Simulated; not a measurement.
Reference: Li$_{3}$As (P6_3/mmc), PBEsol, rigid bands (plane waves, PAW, scalar-relativistic); geometry: cell and atoms relaxed with PBEsol.

```
CELL_PARAMETERS angstrom
      4.32882     0.00000     0.00000
     -2.16441     3.74887     0.00000
      0.00000     0.00000     7.72788
ATOMIC_POSITIONS crystal
  Li 0.00000 0.00000 0.25000
  Li 0.00000 0.00000 0.75000
  Li 0.33333 0.66667 0.58471
  Li 0.66667 0.33333 0.41529
  Li 0.66667 0.33333 0.08471
  Li 0.33333 0.66667 0.91529
  As 0.33333 0.66667 0.25000
  As 0.66667 0.33333 0.75000
```

The band gap is 0.55 eV and the electron conductivity mass comes out as 0.29 mₑ. The Seebeck coefficient, n-type 1e19 cm⁻³ comes out as -203 μV/K.

Q: Swap As for P, keeping the structure type. How do these values move?

A: Li3P (P6_3/mmc): volume per atom 15.7 to 14.3 Å³; band gap rises (0.55 eV to 0.60 eV); electron conductivity mass stays about the same (0.29 mₑ to 0.30 mₑ); Seebeck coefficient, n-type 1e19 cm⁻³ stays about the same (-203 μV/K to -206 μV/K).

Moves up to 5 % count as about the same. Masses are for dilute carriers at 300 K, harmonic means over directions unless an axis is named. Seebeck coefficients are for the stated density at 300 K, with one relaxation time for all states and whether or not that doping can be reached. Spin-orbit coupling is left out.

Formula and space group known from diffraction (Crystallography Open Database), not checked to be the room-temperature form: Li3As (P6_3/mmc), Li3P (P6_3/mmc).
